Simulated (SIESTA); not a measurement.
**Sensitivity of a calculation on BeI2 (Ibam, 6 atoms in the cell) to its settings**

```xyz
6
Lattice="-3.0125 5.6580 3.0175 3.0125 -5.6580 3.0175 3.0125 5.6580 -3.0175" Properties=species:S:1:pos:R:3 pbc="T T T"
I      1.3334     1.3365     0.0000
I      1.6791     4.3215     3.0175
I      1.3334    -1.3365     3.0175
I      1.6791     6.9945     0.0000
Be     0.0000     0.0000     1.5088
Be     0.0000     0.0000     4.5263
```

Base run A: LDA PW92, numerical atomic orbitals DZP, PseudoDojo LDA standard norm-conserving potentials (rewritten from UPF to PSML) in SIESTA, self-consistent single point.

Its settings: XC.functional = LDA; XC.authors = PW92; potentials = PseudoDojo LDA standard; PAO.BasisSize = DZP; PAO.EnergyShift = 0.01 Ry; MeshCutoff = 350 Ry; kgrid.MonkhorstPack = 4 4 4; OccupationFunction = MP; OccupationMPOrder = 1; ElectronicTemperature = 2320.9 K; PAO.Polarization.NonPerturbative = true; MaxSCFIterations = 150; SCF.Mixer.Method = Broyden; SCF.Mixer.Weight = 0.1; SCF.Mixer.History = 6; SCF.DM.Tolerance = 1.0E-04.

The starting cell comes from a database of published, mostly measured structures (it also holds non-ambient and calculated ones), without a prior relaxation at this level. Spin-orbit coupling is off. Values carry the incompleteness of an atom-centred basis.

ΔF is the free energy per atom less that of run A. A dash stands where there is no value to compare (another energy zero or no entropy term, no result, no spin, no clean gap, or a mesh too coarse for one). Absolute energies have different zeros for different potentials, functionals, Hubbard and dispersion terms and are not compared across them.

Runs:
- B: lattice scaled by 0.97; MeshCutoff: 350 Ry → 210 Ry
- C: XC.functional: LDA → GGA; XC.authors: PW92 → PBEsol; pseudopotentials: PseudoDojo LDA standard → PseudoDojo PBEsol standard; kgrid.MonkhorstPack: 4 4 4 → 3 3 3 [GGA PBEsol]
- D: MaxSCFIterations: 150 → 300; SCF.Mixer.History: 6 → 3
- E: XC.authors: PW92 → CA [LDA CA]
- F: PAO.SplitNorm: default → 0.15

```
run  ΔF (meV/atom)  pressure (GPa)  largest force (eV/Å)  gap on the mesh (eV)  k-points
---  -------------  --------------  --------------------  --------------------  --------
A             0.00           -2.92                 0.161                 3.901        44
B            -28.9            0.06                 0.604                 3.720        44
C                –           -1.59                 0.064                 4.043        14
D             0.00           -2.92                 0.161                 3.901        44
E                –           -2.92                 0.157                 3.900        44
F             0.00           -2.92                 0.161                 3.901        44
```

Run B against A: The free energy falls by 28.9 meV/atom, the pressure goes from -2.92 to 0.06 GPa, the largest force goes from 0.161 to 0.604 eV/Å and the gap on the mesh goes from 3.901 to 3.720 eV.

Run C against A: The pressure goes from -2.92 to -1.59 GPa, the largest force goes from 0.161 to 0.064 eV/Å and the gap on the mesh goes from 3.901 to 4.043 eV.

Run D against A: The free energy hardly moves (within 1 meV/atom), the pressure stays at -2.92 GPa, the largest force stays at 0.161 eV/Å and the gap on the mesh stays at 3.901 eV.
